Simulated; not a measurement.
Consider the surface energy of the Rh(111) slab, the mean of its two faces. Reaction: 16 Rh (fcc) → cell A.

A: a slab of Rh (fcc, Fm-3m) cut along (111), 16 atoms, hexagonal cell of 2.71 Å (6.4 Å²), symmetry P-3m1, 33.1 Å thick under 16 Å of vacuum, in-plane vectors held at the crystal's; planes from bottom to top: Rh × 16; all atoms within 0.5 Å of the crystal's sites, so no reconstruction; spin state with PBE: run without spin.

Setting: static, neutral cells (PAW) whose structures rest at the PBE level. The program runs with its PAW set soft_1. Other levels take these structures. The lattices are those relaxed with PBE, so at other levels the solids can be strained, which can shift their values either way. A dispersion term was computed beside PBE (D3(BJ)) and r2SCAN (D4) and is taken off here; the other levels were run without one.

Measured surface energy, not of this face alone: 2.70 J/m² (liquid surface tension extrapolated to 0 K by a phenomenological method; average over faces; as tabulated in Patra and co-workers, 2017, arXiv:1702.08515). It is no value for one ideal face, so it sets the scale and ranks no level.

Task: What do the levels (PBE, LDA, PBEsol, RPBE, r2SCAN) give beside the measured value?

Result: 
| Level | computed (J/m²) | computed less measured |
|---|---|---|
| PBE | 2.05 | -0.65 |
| LDA | 2.62 | -0.08 |
| PBEsol | 2.44 | -0.26 |
| RPBE | 1.81 | -0.89 |
| r2SCAN | 2.27 | -0.43 |

The levels span 0.81 J/m², from RPBE (1.81) to LDA (2.62).
